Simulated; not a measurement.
**MnSi, response to strain**

The parent structure is MnSi (space group P2_13, No. 198; a = 4.560 Å; ferromagnetic). Axes: x, y, z lie along the cube axes.

Strains are applied to the cell and any free atomic positions relax; under biaxial strain the out-of-plane vector relaxes too.

Calculations: Kohn–Sham DFT with the r2SCAN functional, run with PAW and 500 eV plane waves, spin-orbit coupling left out, earlier PAW set.

Notes on the quantities. pressure: mean of the normal stresses, compression positive.

```csv
variant,pressure,space group,largest site moment
base,0.0 GPa,P2_13 (No. 198),2.19 μB
"biaxial strain +1.90 %, plane normal [001], relaxed out of plane",-4.5 GPa,P2_12_12_1 (No. 19),2.24 μB
isotropic strain −0.35 %,2.0 GPa,P2_13 (No. 198),2.17 μB
uniaxial strain ε_xx = +1.10 %,-1.9 GPa,P2_12_12_1 (No. 19),2.21 μB
uniaxial strain ε_zz = +0.24 %,-0.4 GPa,P2_12_12_1 (No. 19),2.20 μB
```

The magnetic state is the one reached from the starting moments; the real material's order can differ, and small cells can't hold many antiferromagnetic ones. Without a gap, meshes like the base's 10×10×10 leave anisotropic stresses uncertain by several tenths of a GPa, and small strain energies with them. Stability against distortions was not tested.
